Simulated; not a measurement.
System: interstitial C in epsilon TaN (neutral cell). The step: C moves alone to another site; the atom moves 2.23 Å along (0.25, 0.49, 0.00) of the unit cell; the moving atom starts with neighbours 4 N at 2.42, 2 N at 2.49; 2 Ta at 2.01, 2 Ta at 2.03 Å and ends with 4 N at 2.42, 2 N at 2.49; 2 Ta at 2.01, 2 Ta at 2.03 Å. A PBE band (plane-wave PAW, a 2×2×2 k-point mesh shifted by half a step along c, 72 host sites, 27 SCF runs with any check of the saddle's order, static, no finite-size correction) gives a forward barrier of 2.25 eV. The saddle point's order was not checked, and it lies on a symmetry element of the cell, where a band can be held. Sites that were not tried may lie lower.

Single points at the band's start and saddle point can refine it. Rough cost of one point, in units of the band's mean SCF on the same machine:

```tsv
Level	Cost of one point
PBE, a 3×3×3 k-point mesh shifted by half a step along c	about 3
r2SCAN at 500 eV, a 2×2×2 k-point mesh shifted by half a step along c	under 2
```

Q: Which of these move the barrier by more than 0.1 eV, and how far does each move it?

A: PBE, a 3×3×3 k-point mesh shifted by half a step along c: -0.26 eV; r2SCAN at 500 eV, a 2×2×2 k-point mesh shifted by half a step along c: +0.08 eV. Each functional is compared with PBE at the same k-points.

The program is a code for electronic structure.
